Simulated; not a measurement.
Base system: ZnInGaO4 (space group R3m, No. 160).

```xyz
7
Lattice="1.6780 0.9688 8.7047 -1.6780 0.9688 8.7047 0.0000 -1.9376 8.7047" Properties=species:S:1:pos:R:3 pbc="T T T"
In     0.0000     0.0000    26.0335
Ga     0.0000     0.0000     5.5611
Zn     0.0000     0.0000    20.4001
O      0.0000     0.0000     3.5640
O      0.0000     0.0000    22.9534
O      0.0000     0.0000     7.5411
O      0.0000     0.0000    18.4029
```

Cartesian axes are those of the cell as printed.

All numbers come from PBE (PAW; 420 eV plane waves; no spin-orbit coupling), earlier PAW set.

Strains are applied to the cell and any free atomic positions relax; under biaxial strain the out-of-plane vector relaxes too.

One change was made to it. Results:

The energy increases by 27 meV/atom; the electron mass becomes 0.17 mₑ (at Γ) (base: 0.17 mₑ along c, 0.19 mₑ across (at Γ)).

Task: What was done to the base?
A) uniaxial strain ε_yy = +1.02 %
B) isotropic strain +2.22 %
C) biaxial strain +4.09 %, plane normal [001], relaxed out of plane

Result: C, biaxial strain +4.09 %, plane normal [001], relaxed out of plane. For comparison, the energy relative to the base in the other runs: isotropic strain +2.22 % gives +24 meV/atom; uniaxial strain ε_yy = +1.02 % gives +0.9 meV/atom.

The levels and masses belong to the bands next to the band gap. Effective masses come from finite differences of ±0.01 Å⁻¹. Whether these cells are dynamically stable was not tested.
